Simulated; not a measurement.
Take SnO in the litharge type structure (space group P4/nmm, No. 129; a = 3.8362 Å, c = 4.7574 Å; layered, stacked along the Cartesian z axis) as the base. Axes: x, y, z lie along a, b, c of the conventional cell.

Computed with plane-wave PAW DFT at the PBE-D3(BJ) level (unnamed code 420 eV), no spin-orbit coupling, earlier PAW set.

For the base:

The band gap comes out as zero and the volume per atom is 17.50 Å³.

Now apply this change: uniaxial stress, 5 GPa tension along x; all other stress components relax to zero.

### Question
What does the calculation give for the band gap after the change?

### Answer
The band gap changes from zero to 0.30 eV.

### Question
What happens to the volume per atom?

### Answer
The volume per atom increases by 0.583 Å³, from 17.50 Å³ to 18.09 Å³.

Load acts through the strain it causes; cell and atoms are relaxed under it. Stability under load was not tested beyond the relaxation. The final runs are not spin-polarised. The zero or small gap of SnO can change with the level of theory.
